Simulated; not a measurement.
The reference is AlAs in the zinc blende structure (space group F-43m, No. 216; a = 5.678 Å).

The other end (x = 1) is InAs in the zinc blende structure (space group F-43m, No. 216): 28.50 Å³/atom, gap 0.08 eV.

Method: DFT with r2SCAN, PAW potentials and a 500 eV plane-wave cutoff, no spin-orbit coupling.

Modification: a fraction x = 0.333 of the Al sites is given to In, ordered in a cell of 6 atoms (starting symmetry Imm2) and fully relaxed.

Tabulated Pauling electronegativity and covalent radius: Al 1.61, 1.21 Å; In 1.78, 1.42 Å.

Starting cell:

```xyz
6
Lattice="0.0000 -2.9144 -2.9144 -5.8289 0.0000 0.0000 2.9144 5.8289 -2.9144" Properties=species:S:1:pos:R:3 pbc="T T T"
As    -1.4572    -1.4572    -1.4572
As    -1.4572     1.4572    -4.3716
As    -4.3716     1.4572    -1.4572
Al     0.0000     0.0000     0.0000
Al     0.0000     2.9144    -2.9144
In    -2.9144     0.0000    -2.9144
```

Q: Predict the new gap character.

A: The gap character (in this cell's own zone, which can be folded) amounts to direct at Γ.

Q: Predict the new mean first-shell distances.

A: The mean first-shell distances amounts to Al–As 2.465 Å (end compound 2.459 Å), In–As 2.630 Å (end compound 2.645 Å).

Each cell is one ordered arrangement of few atoms, which overstates ordering effects compared with a random alloy. No phonon test of stability was made. The zero or small gap of InAs can change with the level of theory. k-point labels follow each cell's own Brillouin zone.
